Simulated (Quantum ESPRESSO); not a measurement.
Output of a Quantum ESPRESSO run (abridged):

```
     Message from routine setup:
     using ibrav=0 with symmetry is DISCOURAGED, use correct ibrav instead
     G-vector sticks info
     --------------------
     sticks:   dense  smooth     PW     G-vecs:    dense   smooth      PW
     Sum        7335    7335   2063               351141   351141   52541

     bravais-lattice index     =            0
     lattice parameter (alat)  =      25.3211  a.u.
     unit-cell volume          =    4437.3213 (a.u.)^3
     number of atoms/cell      =           24
     number of atomic types    =            3
     number of electrons       =       192.00
     number of Kohn-Sham states=          115
     kinetic-energy cutoff     =      70.0000  Ry
     charge density cutoff     =     280.0000  Ry
     scf convergence threshold =      1.0E-10
     mixing beta               =       0.7000
     number of iterations used =            8  plain     mixing
     Exchange-correlation= PBESOL
                           (   1   4  10   8   0   0   0)

     crystal axes: (cart. coord. in units of alat)
               a(1) = (   0.266795  -0.963753   0.000000 )
               a(2) = (   0.266795   0.963753   0.000000 )
               a(3) = (   0.000000   0.000000   0.531493 )

     reciprocal axes: (cart. coord. in units 2 pi/alat)
               b(1) = (  1.874098 -0.518805  0.000000 )
               b(2) = (  1.874098  0.518805 -0.000000 )
               b(3) = ( -0.000000  0.000000  1.881493 )

     ./Ba.upf
     Pseudo is Norm-conserving + core correction, Zval = 10.0
     Using radial grid of 1938 points,  8 beta functions with:

     ./Zr.upf
     Pseudo is Norm-conserving + core correction, Zval = 12.0
     Using radial grid of 1604 points,  6 beta functions with:

     ./S.upf
     Pseudo is Norm-conserving + core correction, Zval =  6.0
     Using radial grid of 1146 points,  6 beta functions with:

     atomic species   valence    mass     pseudopotential
   [... lines left out ...]
        19        S      tau(  19) = (   0.2667949  -0.6635249   0.1328732  )
        20        S      tau(  20) = (   0.2667949   0.6635249   0.3986196  )
        21        S      tau(  21) = (   0.4088846   0.0997485   0.2657464  )
        22        S      tau(  22) = (   0.1247053  -0.0997485   0.2657464  )
        23        S      tau(  23) = (   0.4088846  -0.0997485   0.0000000  )
        24        S      tau(  24) = (   0.1247053   0.0997485   0.0000000  )

     number of k points=     6  Gaussian smearing, width (Ry)=  0.0007
                       cart. coord. in units 2pi/alat
        k(    1) = (   0.0000000   0.0000000   0.0000000), wk =   0.2500000
        k(    2) = (   0.0000000   0.0000000  -0.9407465), wk =   0.2500000
        k(    3) = (  -0.9370492  -0.2594025   0.0000000), wk =   0.5000000
        k(    4) = (  -0.9370492  -0.2594025  -0.9407465), wk =   0.5000000
        k(    5) = (  -1.8740984   0.0000000   0.0000000), wk =   0.2500000
        k(    6) = (  -1.8740984   0.0000000  -0.9407465), wk =   0.2500000

     Dense  grid:   351141 G-vectors     FFT dimensions: ( 135, 135,  72)

     Initial potential from superposition of free atoms

     starting charge     191.8993, renormalised to     192.0000
     Self-consistent Calculation

     iteration #  1     ecut=    70.00 Ry     beta= 0.70
     Davidson diagonalization with overlap
     ethr =  1.00E-02,  avg # of iterations =  5.8

     Threshold (ethr) on eigenvalues was too large:
     Diagonalizing with lowered threshold

     Davidson diagonalization with overlap
     ethr =  8.22E-04,  avg # of iterations =  2.5

     total energy              =   -1051.97757262 Ry
     estimated scf accuracy    <       1.47776851 Ry

     iteration #  2     ecut=    70.00 Ry     beta= 0.70
     Davidson diagonalization with overlap
     ethr =  7.70E-04,  avg # of iterations =  4.5

     total energy              =   -1051.82442221 Ry
     estimated scf accuracy    <       3.19352226 Ry

     iteration #  3     ecut=    70.00 Ry     beta= 0.70
     Davidson diagonalization with overlap
     ethr =  7.70E-04,  avg # of iterations =  6.7

     total energy              =   -1052.51277587 Ry
     estimated scf accuracy    <       0.87756963 Ry

   [... 10 blocks of this kind left out ...]

     iteration # 14     ecut=    70.00 Ry     beta= 0.70
     Davidson diagonalization with overlap
     ethr =  3.80E-13,  avg # of iterations =  5.0

     total energy              =   -1052.62995161 Ry
     estimated scf accuracy    <          1.3E-10 Ry

     iteration # 15     ecut=    70.00 Ry     beta= 0.70
     Davidson diagonalization with overlap
     ethr =  1.00E-13,  avg # of iterations =  5.0
     End of self-consistent calculation

          k = 0.0000 0.0000 0.0000 ( 43879 PWs)   bands (ev):

   -42.0528 -42.0527 -42.0523 -42.0523 -20.2746 -20.2671 -20.1830 -20.1829
   -20.1821 -20.1819 -20.1645 -20.1643 -20.1634 -20.1632 -20.0552 -20.0503
   -20.0495 -20.0442 -19.9521 -19.9469 -19.9468 -19.9462  -6.0597  -5.8143
    -5.6202  -5.6142  -5.4864  -5.4283  -5.3674  -5.3610  -5.3607  -5.3227
    -5.3225  -5.3152  -5.2852  -5.2687  -5.1348  -5.1237  -5.0917  -5.0888
    -5.0363  -4.5723  -4.5582  -4.4535  -4.2480  -4.1959  -4.1619  -4.0645
    -4.0517  -4.0403  -3.8221  -3.8213  -3.7443  -3.6745   2.2423   2.4193
     3.0051   3.2641   3.2711   3.2765   3.6789   3.8272   3.8488   3.9788
     4.0319   4.0427   4.0770   4.0899   4.1838   4.1868   4.3391   4.4824
     4.9188   5.0788   5.1279   5.2213   5.2463   5.4050   5.4207   5.4255
     5.4507   5.4865   5.6423   5.8529   5.8638   5.8879   6.1550   6.1893
     6.3261   6.6217   6.6321   6.6429   6.6641   6.6881   6.7335   6.9430
     7.3654   7.4421   8.0922   8.0937   9.3532   9.3640   9.4927   9.5580
     9.5785   9.8506   9.9638   9.9803  10.0863  10.0947  10.3025  10.3116
    10.3205  10.4336  10.7369

          k = 0.0000 0.0000-0.9407 ( 43868 PWs)   bands (ev):

   -42.0525 -42.0525 -42.0525 -42.0525 -20.2720 -20.2720 -20.1754 -20.1754
   -20.1739 -20.1739 -20.1727 -20.1727 -20.1726 -20.1726 -20.0519 -20.0519
   -20.0457 -20.0457 -19.9489 -19.9489 -19.9458 -19.9458  -5.8256  -5.8256
    -5.7258  -5.7258  -5.5002  -5.5002  -5.4562  -5.4562  -5.3847  -5.3847
    -5.3450  -5.3450  -5.2788  -5.2788  -5.2181  -5.2181  -5.1225  -5.1225
    -4.4758  -4.4758  -4.3888  -4.3888  -4.3419  -4.3419  -4.2766  -4.2766
    -3.9993  -3.9993  -3.7124  -3.7124  -3.6315  -3.6315   3.1358   3.1358
     3.1915   3.1915   3.7161   3.7161   3.8254   3.8254   3.8323   3.8323
     3.9025   3.9025   4.0265   4.0265   4.0486   4.0486   4.2144   4.2144
     4.3248   4.3248   4.5351   4.5351   4.7508   4.7508   5.4626   5.4626
     5.5493   5.5493   5.7712   5.7712   5.9283   5.9283   5.9386   5.9386
     6.0281   6.0281   6.2448   6.2448   6.3840   6.3840   6.5389   6.5389
   [... lines left out ...]
     the Fermi energy is     7.1730 ev
!    total energy              =   -1052.62995161 Ry
   [... lines left out ...]
     atom   12 type  3   force =    -0.00000000   -0.00052869   -0.00000000
     atom   13 type  3   force =     0.00000000   -0.00052869    0.00000000
     atom   14 type  3   force =     0.00000000    0.00052869   -0.00000000
     atom   15 type  3   force =     0.00000000    0.00000000    0.00000000
     atom   16 type  3   force =     0.00000000    0.00000000    0.00000000
     atom   17 type  3   force =     0.00000000    0.00157667    0.00000000
     atom   18 type  3   force =     0.00000000   -0.00157667   -0.00000000
     atom   19 type  3   force =     0.00000000   -0.00157667    0.00000000
     atom   20 type  3   force =     0.00000000    0.00157667   -0.00000000
     atom   21 type  3   force =     0.00039526    0.00718441    0.00000000
     atom   22 type  3   force =    -0.00039526   -0.00718441   -0.00000000
     atom   23 type  3   force =     0.00039526   -0.00718441   -0.00000000
     atom   24 type  3   force =    -0.00039526    0.00718441   -0.00000000

     Total force =     0.017217     Total SCF correction =     0.000040

          total   stress  (Ry/bohr**3)                   (kbar)     P=      -29.95
  -0.00018704   0.00000000   0.00000000          -27.51        0.00        0.00
  -0.00000000  -0.00024048   0.00000000           -0.00      -35.38        0.00
   0.00000000   0.00000000  -0.00018330            0.00        0.00      -26.96

   JOB DONE.
```

Reconstruct the input of this run.

Other spellings and defaults could give the same log, and not every line can be read from it. The input that was run (DFT, PBEsol, plane waves, PseudoDojo standard norm-conserving (PBESOL) pseudopotentials):

```fortran
&control
  calculation = 'scf'
  prefix = 'Ba3Zr2S7'
  outdir = './tmp/'
  pseudo_dir = './'
  tprnfor = .true.
  tstress = .true.
/
&system
  ibrav = 0
  celldm(1) = 25.3211448864
  nat = 24
  ntyp = 3
  ecutwfc = 70
  occupations = 'smearing'
  smearing = 'gauss'
  degauss = 0.000734986
/
&electrons
  conv_thr = 1e-10
/
ATOMIC_SPECIES
Ba   137.3270  Ba.upf
Zr    91.2240  Zr.upf
S     32.0600  S.upf
ATOMIC_POSITIONS crystal
Ba    0.8321700000    0.6935900000    0.5000000000
Ba    0.1678300000    0.3064100000    0.5000000000
Ba    0.6935900000    0.8321700000    0.0000000000
Ba    0.3064100000    0.1678300000    0.0000000000
Ba    0.5000000000    0.0000000000    0.0000000000
Ba    0.0000000000    0.5000000000    0.5000000000
Zr    0.6003100000    0.8994500000    0.5000000000
Zr    0.3996900000    0.1005500000    0.5000000000
Zr    0.8994500000    0.6003100000    0.0000000000
Zr    0.1005500000    0.3996900000    0.0000000000
S     0.6514200000    0.3485800000    0.2500000000
S     0.3485800000    0.6514200000    0.7500000000
S     0.3485800000    0.6514200000    0.2500000000
S     0.6514200000    0.3485800000    0.7500000000
S     0.5000000000    0.0000000000    0.5000000000
S     0.0000000000    0.5000000000    0.0000000000
S     0.1557600000    0.8442400000    0.2500000000
S     0.8442400000    0.1557600000    0.7500000000
S     0.8442400000    0.1557600000    0.2500000000
S     0.1557600000    0.8442400000    0.7500000000
S     0.7145400000    0.8180400000    0.5000000000
S     0.2854600000    0.1819600000    0.5000000000
S     0.8180400000    0.7145400000    0.0000000000
S     0.1819600000    0.2854600000    0.0000000000
K_POINTS automatic
2 2 2  0 0 0
CELL_PARAMETERS alat
   0.2667949497    -0.9637533164     0.0000000000
   0.2667949497     0.9637533164     0.0000000000
   0.0000000000     0.0000000000     0.5314927864
```

The starting cell comes from a database of computed structures (which also holds hypothetical and non-ambient phases and stackings), without a prior relaxation at this level.
